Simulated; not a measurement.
## Worked energetics: wurtzite AlN(10-10)

Periodic model of wurtzite AlN(10-10), 3 double layers (cell 9.3 x 10.0 Å; k mesh 1x1x1). The numbers are results of PBE-D3(BJ) (plane waves to 420 eV, PAW), not measurements. The slab states were run without spin polarisation. Energies are electronic; tops by NEB or saddle search, between relaxed ends that need not be the lowest states, on an unconverged cell and mesh. The saddle order is not shown.

Consider this step: C2H4 binds by two atoms to two surface sites (to an N site 3.2 Å from the first).

The adsorption energy of C2H4 at the start, against the free C2H4 and the surface before it arrives, is -0.82 eV.

Total energies of the cell in eV (only differences have meaning):

```csv
state,energy (eV)
start,-33827.707
top of the barrier,-33827.607
end,-33828.431
```

Question: Work out the barrier, the reaction energy, the back barrier, whether reaction or desorption wins, the rate at 523 K and the temperature at which it reaches one per second, for an assumed prefactor of 1e13 per second.

Answer: Barrier = -33827.607 - (-33827.707) = 0.10 eV. Reaction energy = -33828.431 - (-33827.707) = -0.72 eV. Back barrier = -33827.607 - (-33828.431) = 0.82 eV.
Against the free C2H4 and the slab the top lies at adsorption energy + barrier = -0.82 + 0.10 = -0.72 eV, below the separated reactants, so on energy alone an adsorbed molecule reacts more readily than it leaves.
With equal prefactors, reaction over desorption at 523 K = exp((0.82 - 0.10) / 0.0451) = about 10^6.9; desorption usually has the larger prefactor, which lowers this ratio.
With an assumed prefactor of 1e13 per second, the rate at 523 K (kT = 0.0451 eV) is 1e13 x exp(-0.10 / 0.0451) = about 10^12.0 per second, and it reaches one per second at T = 0.10 / (8.617e-5 x ln 1e13) = about 40 K.
